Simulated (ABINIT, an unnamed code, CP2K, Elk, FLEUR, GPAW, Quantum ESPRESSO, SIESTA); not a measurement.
**Code comparison for P (P1, 4 atoms in the cell)**

Self-consistent single point.

```
CELL_PARAMETERS angstrom
      1.65500    -5.24000     0.00000
      1.65500     5.24000     0.00000
      0.00000     0.00000     4.38000
ATOMIC_POSITIONS crystal
  P  0.09899 0.89867 0.91784
  P  0.39616 0.60133 0.41118
  P  0.59473 0.38986 0.58512
  P  0.91013 0.11014 0.08587
```

All programs got the same cell, k-point mesh and kind of occupations (in the unnamed code's words: kpoints.mp_grid.grid = 5 5 4; scf.occupations.method = fermi_dirac; scf.occupations.width = 0.0015 Ry); potentials, basis and cutoffs are each program's usual ones.

| code | model | pressure (GPa) | largest force (eV/Å) | gap on the mesh (eV) | k-points | cutoff |
|---|---|---|---|---|---|---|
| FLEUR | PBE, all-electron FLAPW (FLEUR), scalar-relativistic valence | – | 0.969 | 0.174 | 51 | Kmax 4.3 1/bohr |
| SIESTA | GGA PBE, numerical atomic orbitals DZP, PseudoDojo PBE standard norm-conserving potentials (rewritten from UPF to PSML) | 4.32 | 1.210 | 0.211 | 53 | grid 350 Ry |
| unnamed code | PBE, default PAW files | 3.66 | 0.958 | 0.172 | 51 | default |
| Quantum ESPRESSO | PBE, SSSP 1.1.2 efficiency (PBE) pseudopotentials | 3.79 | 0.976 | 0.173 | 51 | 40 Ry |
| GPAW | PBE, GPAW PAW datasets PBE (gpaw-data 1.0.1) | 4.01 | 0.999 | 0.173 | 51 | 600 eV |
| CP2K | PBE, GPW, DZVP-MOLOPT-SR-GTH basis, GTH-PBE potentials (GTH_POTENTIALS) | 4.08 | 0.999 | 0.185 | 51 | grid 400 Ry |
| ABINIT | PBE, PAW (JTH v2.0 PBE PAW) | 3.59 | 0.956 | 0.175 | 51 | 571 eV |
| Elk | PBE, all-electron FP-LAPW, Elk's shipped species files, default APW+lo basis | – | – | 0.162 | 100 | default |

Size of the force on each atom (eV/Å): Sizes of forces hide their directions.

| code | P1 | P2 | P3 | P4 |
|---|---|---|---|---|
| FLEUR | 0.480 | 0.925 | 0.519 | 0.969 |
| SIESTA | 0.723 | 1.134 | 0.685 | 1.210 |
| unnamed code | 0.470 | 0.915 | 0.513 | 0.958 |
| Quantum ESPRESSO | 0.487 | 0.932 | 0.523 | 0.976 |
| GPAW | 0.513 | 0.948 | 0.533 | 0.999 |
| CP2K | 0.509 | 0.930 | 0.514 | 0.999 |
| ABINIT | 0.466 | 0.916 | 0.514 | 0.956 |

A dash marks a value that a program does not give, or that is left out as unsure.

Gaps are read on the mesh. Another mesh or the band path gives a smaller gap, so these values are not converged in the mesh.

The spread over the programs that give each value: pressure within 0.73 GPa; largest force within 0.254 eV/Å; gap on the mesh within 0.049 eV.

The starting cell has typed, rounded lattice constants, without a prior relaxation at this level. Its atoms were displaced at random from the sites of black phosphorus (space group no. 64). On the unnamed code's run: In the base run, with a pressure of about 4 GPa the cell is away from its equilibrium volume at this level.

Question: Why do the programs differ, and what cannot be compared?

Answer: Differences of this kind can come from the potentials, where these differ, and from what each basis and cutoff leave unconverged. The zero of total energies and Fermi levels follows the potentials and each program's conventions, so they are not compared here. SIESTA and CP2K use small atom-centred bases, whose incompleteness enters pressures, forces and empty levels differently from a plane-wave cutoff. FLEUR and Elk treat all electrons, but the usual bases taken here (sphere radii, linearisation, local orbitals, empty states) were not tested for convergence, so the values are no reference for the others. The unnamed code's pressure is given at a fixed set of plane waves, as the other plane-wave codes print theirs. The unnamed code's smearing width was typed in Ry to four decimals, so it matches the others to a few per cent. The programs reduce the same mesh by symmetry to different extents, which changes the work and not the result. In the force vectors, SIESTA (by 0.268) lies more than 0.08 eV/Å from the median of the plane-wave programs.

The unnamed code is a quantum-chemistry and plane-wave program.

Keys are those of the unnamed code.
